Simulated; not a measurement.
The starting structures come from a database of crystals and need not be the phases stable at ambient conditions.

 Where the default PAW files enter, the runs use the earlier of the program's two default sets.

The decay constant κ of evanescent states in the gap governs leakage through a thin film.

```xyz
16
Lattice="5.5142 0.0000 0.0000 0.0000 5.5250 0.0000 2.7571 0.0000 4.8669" Properties=species:S:1:pos:R:3 pbc="T T T"
Ga     6.8927     4.1382     3.8096
Ga     4.1356     1.3868     3.8096
H      4.1356     5.3817     1.1882
H      1.3785     0.1433     1.1882
H      4.9682     3.9586     1.3379
H      6.0601     1.5664     1.3379
H      2.2111     1.5664     1.3379
H      3.3031     3.9586     1.3379
N      4.1356     4.3871     0.9137
N      1.3785     1.1379     0.9137
F      2.7571     2.7625     3.9632
F      5.5142     2.7625     3.9632
F      2.7571     0.0000     3.6165
F      5.5142     0.0000     3.6165
F      1.3785     3.9480     1.9535
F      4.1356     1.5770     1.9535
```

Space group of this cell: Aem2. The cell was relaxed by PBE-D3(BJ); by r2SCAN its mean pressure is -3.9 GPa.

Transport runs along the normal of the first two printed cell vectors.

The gap is the functional's own. No spin-orbit coupling. Mid-gap values are interpolated on the energy grid.

**Question.** Estimate the band gap and the smallest decay constant κ at mid-gap that the program with r2SCAN returns for this system.

**Answer.** Gap 6.08 eV on a 6×6×6 mesh; κ = 0.481 1/Å, at the zone centre.
